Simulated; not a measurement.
Take a 12-atom supercell of MoS2 in the 2H-MoS2 type structure (space group P6_3/mmc, No. 194; layered, stacked along the Cartesian z axis) at its relaxed geometry as the base.

```
CELL_PARAMETERS angstrom
      4.72406    -2.72744     0.00000
      1.57469     2.72744     0.00000
      0.00000     0.00000    12.09029
ATOMIC_POSITIONS crystal
  Mo 0.83333 0.50000 0.25000
  Mo 0.33333 0.00000 0.25000
  Mo 0.16667 0.50000 0.75000
  Mo 0.66667 0.00000 0.75000
  S  0.83333 0.50000 0.62049
  S  0.33333 0.00000 0.62049
  S  0.16667 0.50000 0.12049
  S  0.66667 0.00000 0.12049
  S  0.16667 0.50000 0.37951
  S  0.66667 0.00000 0.37951
  S  0.83333 0.50000 0.87951
  S  0.33333 0.00000 0.87951
```

Level of theory: Kohn–Sham DFT with the PBE-D3(BJ) functional, run with PAW and 420 eV plane waves, scalar-relativistic without spin-orbit coupling.

One neutral defect a cell, atoms relaxed at fixed cell.

One change was made to it. Results:

The largest displacement of a host atom from its site in the perfect cell comes out as 0.09 Å, much of it a sideways shift that the Mo atoms of both layers share rather than a local distortion; the pressure goes from zero to 0.4 GPa.

Q: Which change produced these results?
(A) H interstitial (started 2.33 Å from the nearest host atom)
(B) Se on a S site
(C) S interstitial (started 2.16 Å from the nearest host atom)
(D) Te on a S site, symmetric start

A: A, H interstitial (started 2.33 Å from the nearest host atom). For comparison, the pressure in the other runs: Te on a S site, symmetric start gives 3.3 GPa; S interstitial (started 2.16 Å from the nearest host atom) gives 8.7 GPa, after its two layers slid over each other out of the 2H stacking; Se on a S site gives 1.2 GPa.

The cell is small, so the values are those of an ordered compound at a high defect concentration; dilute-limit values will differ. A case with no gap was solved on a k-mesh chosen for an insulator, which is coarse for it. Defects with a symmetric start kept the site's symmetry and may sit on a saddle; the others started slightly shaken. Starting moments died away, wholly or in part, for H interstitial (started 2.33 Å from the nearest host atom), Te on a S site, S interstitial (started 2.16 Å from the nearest host atom) and Se on a S site; another magnetic solution may exist.
